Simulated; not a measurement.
SnO2 under load (space group P4_2/mnm), PBE, rigid bands run with an electronic-structure code. Condition of this run: biaxial stress in the c plane of -6 GPa (compression positive) (the target of the relaxation). Band gap 0.84 eV, N_c = 2.02e18 cm⁻³ and N_v = 5.01e19 cm⁻³ at 300 K, conductivity masses along x (a = (4.88, 0.00, 0.00) Å; b = (0.00, 4.88, 0.00) Å; c = (0.00, 0.00, 3.16) Å) of 0.206 mₑ (electrons) and 1.44 mₑ (holes). Take k_BT = 0.02585 eV.

Problem. What built-in voltage has an abrupt junction with N_A = 1e17 and N_D = 1e17 cm⁻³, all dopants ionised?

Solution. V_bi = E_g/e − (k_BT/e) ln(N_c N_v/(N_A N_D)) = 0.84 − 0.02585 × 9.22 = 0.60 V, for the computed gap.

Problem. Find the intrinsic carrier density and the intrinsic Fermi level.

Solution. n_i = √(N_c N_v) exp(−E_g/2k_BT) = 1.01e19 × exp(−16.25) = 8.8e11 cm⁻³. The level lies (k_BT/2) ln(N_v/N_c) = 42 meV from mid-gap (positive towards the conduction band). Each 0.1 eV added to the gap lowers n_i by a factor of 6.9.

Problem. What thermal injection velocity √(2k_BT/πm) limits a ballistic channel along the direction named?

Solution. 1.19e7 cm/s for electrons and 4.48e6 cm/s for holes, a ratio of √(m_h/m_e) = 2.64, for dilute carriers.

Rigid bands with the computed gap, which PBE puts far too low for SnO2, so that n_i comes out many orders of magnitude too high and V_bi too low; masses take one relaxation time for all states. Spin-orbit coupling is left out; where it splits the top of the valence band, N_v and the p-type Seebeck coefficient come out somewhat high without it. Geometry: cell and atoms relaxed with PBEsol.
